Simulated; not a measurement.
# Response to strain in Ir

Take Ir in the fcc (Cu type) structure (space group Fm-3m, No. 225; relaxed with 0.1 eV smearing) as the base.

```xyz
1
Lattice="0.0000 1.9358 1.9358 1.9358 0.0000 1.9358 1.9358 1.9358 0.0000" Properties=species:S:1:pos:R:3 pbc="T T T"
Ir     0.0000     0.0000     0.0000
```

Cartesian axes are those of the cell as printed.

Strains are applied to the cell and any free atomic positions relax.

The values are results of PBE, PAW, 420 eV (scalar-relativistic without spin-orbit coupling), not measurements.

Candidates:
(a) uniaxial strain ε_zz = −3.00 %
(b) uniaxial strain ε_zz = +2.00 %
(c) uniaxial strain ε_zz = −2.00 %
(d) uniaxial strain ε_zz = +3.00 %
(e) uniaxial strain ε_zz = +2.50 %

Notes on the quantities. energy relative to the base: free energy F.

Question: Order them by energy relative to the base, lowest first.

Answer: (b) uniaxial strain ε_zz = +2.00 % (+10 meV/atom), (c) uniaxial strain ε_zz = −2.00 % (+11 meV/atom), (e) uniaxial strain ε_zz = +2.50 % (+16 meV/atom), (d) uniaxial strain ε_zz = +3.00 % (+22 meV/atom), (a) uniaxial strain ε_zz = −3.00 % (+25 meV/atom)

Stability against distortions was not tested. All final runs are without spin polarisation.
